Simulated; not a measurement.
Base system: MoSe₂ in the 2H-MoS2 type structure (space group P6_3/mmc, No. 194; a = 3.3054 Å, c = 13.0957 Å; layered, stacked along the Cartesian z axis).

The other end (x = 1) is MoS₂ (space group P6_3/mmc, No. 194; layered, stacked along the Cartesian z axis): 18.07 Å³/atom, gap 1.01 eV.

The values are results of plane-wave PAW DFT at the r2SCAN+rVV10 level (unnamed code 500 eV), no SOC, not measurements.

Base values:

- Volume per atom = 20.65 Å³
- Band gap = 0.98 eV
- Valence-band top at Γ = 0.00, -0.98, -1.03 eV

Perturbation: S replaces 37.5 % of the Se, ordered in a cell of 12 atoms (starting symmetry P3m1) and fully relaxed.

Starting cell:

```yaml
crystal:
  lattice:
    - [-1.62648, -2.81714, 0.00000]
    - [-1.62648, 2.81714, 0.00000]
    - [0.00000, 0.00000, -25.77588]
  atoms:
    - { symbol: Mo, position: [0.66667, 0.33333, 0.87500] }
    - { symbol: Mo, position: [0.66667, 0.33333, 0.37500] }
    - { symbol: Mo, position: [0.33333, 0.66667, 0.62500] }
    - { symbol: Mo, position: [0.33333, 0.66667, 0.12500] }
    - { symbol: Se, position: [0.66667, 0.33333, 0.68828] }
    - { symbol: Se, position: [0.66667, 0.33333, 0.18828] }
    - { symbol: S, position: [0.33333, 0.66667, 0.93828] }
    - { symbol: Se, position: [0.33333, 0.66667, 0.43828] }
    - { symbol: Se, position: [0.33333, 0.66667, 0.81172] }
    - { symbol: Se, position: [0.33333, 0.66667, 0.31172] }
    - { symbol: S, position: [0.66667, 0.33333, 0.56172] }
    - { symbol: S, position: [0.66667, 0.33333, 0.06172] }
```

Problem. Estimate the effect on the mean first-shell distances, volume per atom, band gap, gap character and valence-band top at Γ.

Solution. The mean first-shell distances is Se–Mo 2.521 Å (end compound 2.528 Å), S–Mo 2.415 Å (end compound 2.403 Å); the volume per atom shrinks by 1.00 Å³, from 20.65 Å³ to 19.65 Å³; the band gap shrinks by 0.33 eV to 0.65 eV; the gap character (in this cell's own zone, which can be folded) is indirect, Γ → K; the valence-band top at Γ (three highest levels, from the VBM) goes from 0.00, -0.98, -1.03 eV to 0.00, -0.29, -0.58 eV. This cell holds four layers against two in the base, so levels from A fold onto Γ, and the two lists do not compare level by level.

Each cell is one ordered arrangement of few atoms, which overstates ordering effects compared with a random alloy. Here three of the four layers carry S on one face and Se on the other, and their dipoles do not cancel, so the gap is that of a polar stacking and should not be read as that of a random alloy. Whether these cells are dynamically stable was not tested. Labels are those of the standard path for the cell's own space group.
